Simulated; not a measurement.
Consider interstitial Li in cubic BaZrO3, charge state +1. The step: several atoms move together, Li the farthest; the atom moves 3.11 Å along (-0.53, 0.00, -0.52) of the unit cell; the moving atom starts with neighbours Ba at 2.46; O at 1.95, O at 1.97, 2 O at 1.99 Å and ends with Ba at 2.44, Ba at 2.48; O at 1.95, 2 O at 1.96, O at 1.98 Å. A PBE band (plane-wave PAW, the Γ point alone, 60 host sites, 167 SCF runs with any check of the saddle's order, static, no finite-size correction) gives a forward barrier of 0.72 eV. The saddle point's order was not checked. The charge state is imposed; whether it is stable for some Fermi level was not computed. Sites that were not tried may lie lower.

Single points at the band's start and saddle point can refine it. Rough cost of one point, in units of the band's mean SCF on the same machine:

| Level | Cost of one point |
|---|---|
| PBE, a 2×2×2 k-point mesh shifted by half a step | about 10 |
| r2SCAN at 500 eV, the Γ point alone | about 3 |

Task: Which of these move the barrier by more than 0.1 eV, and how far does each move it?

Result: PBE, a 2×2×2 k-point mesh shifted by half a step: +0.14 eV; r2SCAN at 500 eV, the Γ point alone: +0.14 eV. Each functional is compared with PBE at the same k-points.

The program is a code for electronic structure.
